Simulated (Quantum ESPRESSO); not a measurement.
## Worked example: self-consistent single point of Be3Ir (I4mm, 4 atoms in the cell) in Quantum ESPRESSO

Level of theory: LDA (PZ), GBRV 1.5 ultrasoft (LDA) pseudopotentials (plane waves; Quantum ESPRESSO 7.5).

The input file:

```fortran
&CONTROL
  calculation = 'scf'
  prefix = 'run'
  outdir = './out'
  pseudo_dir = './'
  verbosity = 'high'
  tprnfor = .true.
  tstress = .true.
/
&SYSTEM
  ibrav = 0
  nat = 4
  ntyp = 2
  ecutwfc = 40
  ecutrho = 320
  occupations = 'smearing'
  smearing = 'fermi-dirac'
  degauss = 0.0073499
/
&ELECTRONS
  conv_thr = 1.0d-10
/
ATOMIC_SPECIES
Be     9.0122  be_lda_v1.4.uspp.F.UPF
Ir   192.2170  ir_lda_v1.2.uspp.F.UPF
CELL_PARAMETERS {bohr}
  -3.0678796565     3.0678796565     6.8170773905
   3.0678796565    -3.0678796565     6.8170773905
   3.0678796565     3.0678796565    -6.8170773905
ATOMIC_POSITIONS {alat}
Be    0.0000000000    0.3796592472    0.4218168181
Be    0.3796592472    0.0000000000    0.4218168181
Be    0.0000000000    0.0000000000    0.8553263984
Ir    0.0000000000    0.0000000000    0.0000000000
K_POINTS {automatic}
7 7 7  0 0 0
```

Output (repeated stretches shortened):

```
     Message from routine setup:
     using ibrav=0 with symmetry is DISCOURAGED, use correct ibrav instead
     G-vector sticks info
     --------------------
     sticks:   dense  smooth     PW     G-vecs:    dense   smooth      PW
     Sum        1491     755    245                24751     8779    1655

     bravais-lattice index     =            0
     lattice parameter (alat)  =       8.0806  a.u.
     unit-cell volume          =     256.6462 (a.u.)^3
     number of atoms/cell      =            4
     number of atomic types    =            2
     number of electrons       =        27.00
     number of Kohn-Sham states=           18
     kinetic-energy cutoff     =      40.0000  Ry
     charge density cutoff     =     320.0000  Ry
     scf convergence threshold =      1.0E-10
     mixing beta               =       0.7000
     number of iterations used =            8  plain     mixing
     Exchange-correlation= SLA  PZ   NOGX NOGC
                           (   1   1   0   0   0   0   0)

     crystal axes: (cart. coord. in units of alat)
               a(1) = (  -0.379659   0.379659   0.843634 )
               a(2) = (   0.379659  -0.379659   0.843634 )
               a(3) = (   0.379659   0.379659  -0.843634 )

     reciprocal axes: (cart. coord. in units 2 pi/alat)
               b(1) = (  0.000000  1.316970  0.592674 )
               b(2) = (  1.316970  0.000000  0.592674 )
               b(3) = (  1.316970  1.316970  0.000000 )

     ./be_lda_v1.4.uspp.F.UPF
     Pseudo is Ultrasoft, Zval =  4.0
     Using radial grid of  769 points,  6 beta functions with:
     Q(r) pseudized with 10 coefficients,  rinner =    1.000   1.000   1.000
                                                       1.000   1.000

     ./ir_lda_v1.2.uspp.F.UPF
     Pseudo is Ultrasoft + core correction, Zval = 15.0
     Using radial grid of  983 points,  7 beta functions with:
     Q(r) pseudized with  8 coefficients,  rinner =    1.400   1.400   1.400
                                                       1.400   1.400

     atomic species   valence    mass     pseudopotential
     Be                4.00     9.01220     Be( 1.00)
     Ir               15.00   192.21700     Ir( 1.00)

      8 Sym. Ops. (no inversion) found

   Cartesian axes

     site n.     atom                  positions (alat units)
         1        Be     tau(   1) = (   0.0000000   0.3796592   0.4218168  )
         2        Be     tau(   2) = (   0.3796592   0.0000000   0.4218168  )
         3        Be     tau(   3) = (   0.0000000   0.0000000   0.8553264  )
         4        Ir     tau(   4) = (   0.0000000   0.0000000   0.0000000  )

   Crystallographic axes

     site n.     atom                  positions (cryst. coord.)
         1        Be     tau(   1) = (  0.7500000  0.2500000  0.5000000  )
         2        Be     tau(   2) = (  0.2500000  0.7500000  0.5000000  )
         3        Be     tau(   3) = (  0.5069300  0.5069300  0.0000000  )
         4        Ir     tau(   4) = (  0.0000000  0.0000000  0.0000000  )

     number of k points=    40  Fermi-Dirac smearing, width (Ry)=  0.0073
                       cart. coord. in units 2pi/alat
        k(    1) = (   0.0000000   0.0000000   0.0000000), wk =   0.0058309
        k(    2) = (   0.1881386   0.1881386   0.0000000), wk =   0.0233236
        k(    3) = (   0.3762773   0.3762773   0.0000000), wk =   0.0233236
   [... 37 lines left out ...]

     Dense  grid:    24751 G-vectors     FFT dimensions: (  45,  45,  45)

     Smooth grid:     8779 G-vectors     FFT dimensions: (  36,  36,  36)

     Initial potential from superposition of free atoms

     starting charge      26.4995, renormalised to      27.0000

     negative rho (up, down):  3.614E-01 0.000E+00

     Self-consistent Calculation

     iteration #  1     ecut=    40.00 Ry     beta= 0.70
     Davidson diagonalization with overlap

---- Real-time Memory Report at c_bands before calling an iterative solver
           146 MiB given to the printing process from OS
            37 MiB allocation reported by mallinfo(arena+hblkhd)
------------------
     ethr =  1.00E-02,  avg # of iterations =  2.1

     negative rho (up, down):  2.747E-01 0.000E+00

     total energy              =    -264.47009587 Ry
     estimated scf accuracy    <       2.54659704 Ry

     iteration #  2     ecut=    40.00 Ry     beta= 0.70
     Davidson diagonalization with overlap

---- Real-time Memory Report at c_bands before calling an iterative solver
           164 MiB given to the printing process from OS
            44 MiB allocation reported by mallinfo(arena+hblkhd)
------------------
     ethr =  9.43E-03,  avg # of iterations =  2.7

     negative rho (up, down):  3.127E-01 0.000E+00

     total energy              =    -265.24543859 Ry
     estimated scf accuracy    <       5.98118875 Ry

     iteration #  3     ecut=    40.00 Ry     beta= 0.70
     Davidson diagonalization with overlap

---- Real-time Memory Report at c_bands before calling an iterative solver
           164 MiB given to the printing process from OS
            45 MiB allocation reported by mallinfo(arena+hblkhd)
------------------
     ethr =  9.43E-03,  avg # of iterations =  2.0

     negative rho (up, down):  3.141E-01 0.000E+00

     total energy              =    -265.97685018 Ry
     estimated scf accuracy    <       0.11238786 Ry

   [... 6 blocks of this kind left out ...]

     iteration # 10     ecut=    40.00 Ry     beta= 0.70
     Davidson diagonalization with overlap

---- Real-time Memory Report at c_bands before calling an iterative solver
           166 MiB given to the printing process from OS
            46 MiB allocation reported by mallinfo(arena+hblkhd)
------------------
     ethr =  4.42E-11,  avg # of iterations =  3.4

     negative rho (up, down):  3.127E-01 0.000E+00

     total energy              =    -265.99664063 Ry
     estimated scf accuracy    <          1.4E-09 Ry

     iteration # 11     ecut=    40.00 Ry     beta= 0.70
     Davidson diagonalization with overlap

---- Real-time Memory Report at c_bands before calling an iterative solver
           166 MiB given to the printing process from OS
            46 MiB allocation reported by mallinfo(arena+hblkhd)
------------------
     ethr =  5.26E-12,  avg # of iterations =  2.4

     negative rho (up, down):  3.127E-01 0.000E+00

     End of self-consistent calculation

          k = 0.0000 0.0000 0.0000 (  1073 PWs)   bands (ev):

   -84.1469 -83.8211 -83.8086 -34.9959 -34.9959 -34.9837   3.3428   9.0471
     9.4890  10.3112  10.3112  11.9076  11.9921  17.4326  17.4326  19.5116
    19.5116  20.1745

     occupation numbers
     1.0000   1.0000   1.0000   1.0000   1.0000   1.0000   1.0000   1.0000
     1.0000   1.0000   1.0000   1.0000   1.0000   0.0000   0.0000   0.0000
     0.0000   0.0000

          k = 0.1881 0.1881 0.0000 (  1089 PWs)   bands (ev):

   -84.1470 -83.8201 -83.8099 -35.0070 -35.0064 -34.9819   3.9037   9.2376
     9.4801   9.7247  10.0055  10.9484  13.3992  16.5798  17.2084  18.0276
    19.5830  21.2330

     occupation numbers
     1.0000   1.0000   1.0000   1.0000   1.0000   1.0000   1.0000   1.0000
     1.0000   1.0000   1.0000   1.0000   0.9984   0.0000   0.0000   0.0000
     0.0000   0.0000

   [... 38 blocks of this kind left out ...]

     the Fermi energy is    14.0454 ev

!    total energy              =    -265.99664063 Ry
     estimated scf accuracy    <          1.3E-11 Ry
     smearing contrib. (-TS)   =      -0.00393742 Ry
     internal energy E=F+TS    =    -265.99270320 Ry

     The total energy is F=E-TS. E is the sum of the following terms:
     one-electron contribution =     -77.97438614 Ry
     hartree contribution      =      40.62673660 Ry
     xc contribution           =     -64.90287440 Ry
     ewald contribution        =    -163.74217926 Ry

     convergence has been achieved in  11 iterations

     negative rho (up, down):  3.127E-01 0.000E+00

     Forces acting on atoms (cartesian axes, Ry/au):

     atom    1 type  1   force =     0.00000000    0.00000000    0.00190045
     atom    2 type  1   force =     0.00000000   -0.00000000    0.00190045
     atom    3 type  1   force =     0.00000000    0.00000000   -0.00155498
     atom    4 type  2   force =    -0.00000000    0.00000000   -0.00224593

     Total force =     0.003832     Total SCF correction =     0.000001

     negative rho (up, down):  3.127E-01 0.000E+00
          total   stress  (Ry/bohr**3)                   (kbar)     P=      -47.78
  -0.00031845  -0.00000000   0.00000000          -46.85       -0.00        0.00
  -0.00000000  -0.00031845   0.00000000           -0.00      -46.85        0.00
   0.00000000   0.00000000  -0.00033757            0.00        0.00      -49.66

   JOB DONE.
```

The run converged in 11 iterations.

The starting cell comes from a database of computed structures (which also holds hypothetical and non-ambient phases and stackings), without a prior relaxation at this level. Its lattice was rescaled by up to half a per cent. One atom was moved a little off its site on purpose. Spin polarisation is off. With a pressure of about -5 GPa the cell is away from its equilibrium volume at this level.
